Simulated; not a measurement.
Structure of liquid or glassy (it is in mid-quench) zirconia (Zr$_{36}$O$_{72}$) (periodic cell): The frame is taken from the quench, at a set temperature of 2392 K (mean kinetic temperature of the ramp that ends there 2494 K), run with the CHGNet potential and a short-range wall. O atoms were pushed apart under 1.9 Å during the dynamics, to hinder bonds among them. The volume is set by the preparation, not predicted. It is a model cell: composition and starting density were chosen by hand, and all elements were melted together. The stretch lasted under a few ps.

```
ZrO2
1.0
   11.14505     0.00000     0.00000
    0.00000    11.14505     0.00000
    0.00000     0.00000    11.14505
Zr O
36 72
Direct
  0.70931   0.46075   0.78296
  0.03812   0.42196   0.84069
  0.21200   0.54188   0.62589
  0.20650   0.20773   0.51047
  0.56050   0.74279   0.73212
  0.71981   0.70256   0.48760
  0.42617   0.10927   0.30406
  0.83671   0.36123   0.05731
  0.75661   0.81710   0.03514
  0.17801   0.27932   0.07241
  0.61670   0.99210   0.55153
  0.04068   0.49008   0.35376
  0.27830   0.92107   0.55908
  0.04204   0.00790   0.09797
  0.81078   0.96947   0.79133
  0.35927   0.39432   0.78459
  0.76707   0.37651   0.43116
  0.98563   0.21841   0.28914
  0.51604   0.27770   0.56532
  0.72948   0.12038   0.21454
  0.45995   0.57725   0.44026
  0.57967   0.84364   0.25645
  0.32029   0.54135   0.21168
  0.70183   0.57957   0.18636
  0.20863   0.70093   0.85873
  0.33870   0.02055   0.91249
  0.91843   0.97022   0.45068
  0.09535   0.98014   0.80189
  0.14252   0.74600   0.39029
  0.91674   0.22294   0.61220
  0.48323   0.62362   0.95415
  0.94481   0.68930   0.69506
  0.99251   0.68327   0.10742
  0.53393   0.32113   0.10225
  0.30503   0.82870   0.12693
  0.61499   0.16032   0.87717
  0.15507   0.30719   0.35952
  0.40508   0.39356   0.95769
  0.43874   0.96663   0.18455
  0.56117   0.63245   0.10203
  0.16064   0.47123   0.18203
  0.98625   0.65175   0.28895
  0.69078   0.23043   0.04191
  0.13285   0.14534   0.18094
  0.93430   0.83727   0.07031
  0.15248   0.83342   0.96475
  0.93225   0.41187   0.23240
  0.17861   0.69763   0.18285
  0.52194   0.68052   0.55763
  0.94087   0.51893   0.72333
  0.81362   0.06742   0.56777
  0.32533   0.24313   0.69597
  0.78664   0.34278   0.61897
  0.96836   0.95187   0.68781
  0.72247   0.00883   0.95095
  0.48979   0.88702   0.63416
  0.14600   0.10461   0.96632
  0.39539   0.21958   0.45503
  0.44086   0.16008   0.90667
  0.06736   0.57915   0.52609
  0.13321   0.89646   0.24358
  0.46414   0.45486   0.23728
  0.78657   0.56469   0.38139
  0.82681   0.55963   0.06500
  0.68236   0.96099   0.16584
  0.62117   0.72769   0.88108
  0.32697   0.65091   0.01874
  0.18761   0.53976   0.79283
  0.59297   0.29830   0.77756
  0.86672   0.77460   0.83540
  0.22091   0.36746   0.88256
  0.11760   0.77355   0.71569
  0.88104   0.15766   0.77976
  0.68162   0.38080   0.25289
  0.39118   0.70744   0.79454
  0.41055   0.72857   0.22672
  0.52810   0.51975   0.80017
  0.32754   0.24651   0.21013
  0.94941   0.34476   0.44528
  0.10989   0.38215   0.66335
  0.27190   0.57705   0.36806
  0.76453   0.77920   0.19814
  0.27681   0.01493   0.76400
  0.09389   0.14858   0.67114
  0.64174   0.43113   0.02144
  0.10732   0.88393   0.51443
  0.56895   0.44500   0.50385
  0.51889   0.93224   0.40505
  0.72255   0.61406   0.69165
  0.56496   0.17901   0.25688
  0.28933   0.04727   0.44633
  0.01256   0.11055   0.45020
  0.96359   0.96694   0.91758
  0.81433   0.19806   0.35228
  0.64402   0.18280   0.50855
  0.42596   0.88023   0.96827
  0.02076   0.32402   0.02003
  0.61348   0.06377   0.72039
  0.72455   0.85849   0.40666
  0.72898   0.87104   0.65278
  0.88909   0.77240   0.53140
  0.92252   0.05513   0.25497
  0.28949   0.76229   0.46048
  0.36136   0.47236   0.58323
  0.60073   0.67094   0.33203
  0.05192   0.60024   0.95942
  0.89722   0.19803   0.11028
  0.86403   0.38693   0.88161
```

Level of theory: PBE, scalar-relativistic without spin-orbit coupling (plane waves to 420 eV, PAW). Sampling: the zone centre alone; Fermi-Dirac width 0.1 eV; no spin polarisation.

What static pressure (without the ions' kinetic part) does the frame have on this sampling and cutoff?

1.66 GPa

Predict the force on each atom.


```csv
atom,Fx,Fy,Fz
Zr1,0.15,-0.88,-1.09
Zr2,2.31,0.00,0.64
Zr3,-4.20,-0.52,-3.73
Zr4,-0.92,1.08,1.76
Zr5,-0.97,1.22,-5.92
Zr6,1.46,0.18,0.36
Zr7,-5.48,-0.86,-0.54
Zr8,0.45,-0.50,1.25
Zr9,0.28,3.41,-4.00
Zr10,2.48,1.20,-0.67
Zr11,2.46,-1.40,1.50
Zr12,0.58,-2.05,-1.65
Zr13,0.83,-1.72,0.89
Zr14,-0.75,-0.70,0.26
Zr15,2.28,0.97,-2.12
Zr16,0.58,-2.17,1.19
Zr17,-1.00,0.56,-2.42
Zr18,1.13,1.96,0.38
Zr19,-0.34,1.43,2.05
Zr20,3.51,1.92,-2.76
Zr21,0.16,-0.87,-0.58
Zr22,-1.99,-0.12,2.71
Zr23,-2.91,1.69,-4.95
Zr24,-0.43,-3.36,3.63
Zr25,0.62,1.45,3.09
Zr26,0.87,0.88,3.99
Zr27,-1.05,-1.76,2.18
Zr28,-3.69,1.19,-1.09
Zr29,-3.43,0.75,-3.64
Zr30,1.48,-3.90,2.40
Zr31,-0.13,-2.41,-2.76
Zr32,-1.82,2.92,0.08
Zr33,3.63,-3.13,0.51
Zr34,-1.90,2.45,1.95
Zr35,-0.56,-1.35,0.66
Zr36,1.36,-2.56,-1.23
O37,-0.49,-0.50,2.46
O38,2.89,0.42,3.43
O39,-1.37,-0.31,0.37
O40,1.68,2.17,1.38
O41,-0.20,-2.00,-0.26
O42,0.75,-0.14,0.94
O43,-1.46,-1.63,0.80
O44,-1.76,-0.18,0.72
O45,-1.30,0.95,0.63
O46,1.52,1.95,0.64
O47,-0.34,-1.18,-0.23
O48,0.30,0.34,0.21
O49,1.34,-0.23,-0.44
O50,-0.45,0.76,0.26
O51,0.80,-0.87,-1.66
O52,1.99,0.97,-2.11
O53,-1.44,2.02,0.15
O54,-0.13,-0.76,-0.17
O55,-0.22,-1.81,-0.85
O56,-1.92,0.92,0.10
O57,2.14,-1.17,-0.27
O58,-0.05,1.32,0.38
O59,0.92,0.18,1.45
O60,0.53,1.60,-1.84
O61,0.27,1.02,-0.92
O62,1.35,-0.89,0.13
O63,0.14,-1.51,1.34
O64,1.40,2.08,0.32
O65,-0.46,-0.25,-0.81
O66,2.59,0.78,5.81
O67,-1.74,0.23,0.32
O68,1.27,0.64,0.51
O69,0.34,2.58,-1.81
O70,-0.72,-0.08,0.19
O71,-3.52,-2.40,2.11
O72,1.28,-1.06,0.85
O73,-1.30,0.26,-0.88
O74,0.99,0.94,-0.87
O75,-1.64,-0.18,-0.07
O76,-0.40,1.01,0.44
O77,0.77,0.39,-0.26
O78,2.16,-1.35,-1.63
O79,-0.53,0.82,1.08
O80,1.12,0.40,-1.12
O81,-0.71,-0.71,3.42
O82,-1.13,-3.90,0.38
O83,-0.65,-2.26,-4.85
O84,1.09,0.07,-1.87
O85,0.71,1.83,-0.88
O86,0.08,0.27,-1.69
O87,1.32,-1.36,-0.72
O88,-0.84,1.71,-1.07
O89,0.00,0.20,-1.28
O90,2.72,1.65,-1.61
O91,-1.18,-0.46,0.27
O92,2.44,2.14,0.75
O93,0.30,1.90,0.53
O94,-1.97,1.47,1.27
O95,-1.88,0.00,-0.81
O96,-1.20,-0.36,0.46
O97,0.97,1.86,-1.20
O98,0.26,0.81,1.81
O99,-0.01,1.91,-0.17
O100,-2.52,-1.16,0.27
O101,0.69,-1.37,-0.11
O102,-0.64,-5.04,-0.33
O103,3.64,1.53,2.76
O104,0.96,-0.39,0.15
O105,-0.55,-0.38,1.21
O106,0.57,-0.20,-1.16
O107,-1.70,-1.31,1.61
O108,-2.90,0.34,-0.33
```
(forces in eV/Å)
